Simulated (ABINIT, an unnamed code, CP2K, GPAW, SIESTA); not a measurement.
**SrTe (Fm-3m, 2 atoms in the cell) computed with different codes at matched settings**

Band-structure calculation.

```xyz
2
Lattice="0.0000 3.3944 3.3944 3.3944 0.0000 3.3944 3.3944 3.3944 0.0000" Properties=species:S:1:pos:R:3 pbc="T T T"
Sr     0.0000     0.0000     0.0000
Te     3.3944     3.3944     3.3944
```

Shared settings, as the unnamed code writes them: kpoints.mp_grid.grid = 9 9 9; scf.occupations.method = fixed. Potentials and cutoffs stand in the table.

| code | model | gap along the path (eV) | smallest direct gap (eV) | cutoff |
|---|---|---|---|---|
| SIESTA | GGA PBE, numerical atomic orbitals TZP, PseudoDojo PBE standard norm-conserving potentials (rewritten from UPF to PSML) | 2.42 | 2.42 | grid 350 Ry |
| unnamed code | PBE, default PAW files | 1.86 | 2.55 | default |
| CP2K | PBE, GPW, DZVP-MOLOPT-SR-GTH basis, GTH-PBE potentials (GTH_POTENTIALS) | 2.23 | 2.56 | grid 500 Ry |
| GPAW | PBE, GPAW PAW datasets PBE (gpaw-data 1.0.1) | 1.87 | 2.57 | 600 eV |
| ABINIT | PBE, PAW (JTH v2.0 PBE PAW) | 1.84 | 2.53 | 20 Ha |

On the unnamed code's run: spin-orbit coupling is off.

The spread over the programs that give each value: gap along the path within 0.58 eV; smallest direct gap within 0.15 eV.

SIESTA and CP2K use small atom-centred bases, whose incompleteness enters pressures, forces and empty levels differently from a plane-wave cutoff.

In the gap along the path, CP2K and SIESTA stand apart from the plane-wave programs.

The starting cell comes from a database of computed structures (which also holds hypothetical and non-ambient phases and stackings), without a prior relaxation at this level. Its lattice was rescaled by a random factor within 2.5 % of one.

Left out of this page: Quantum ESPRESSO, Elk and FLEUR (not drawn, or without a comparable value).

Keys are those of the unnamed code.
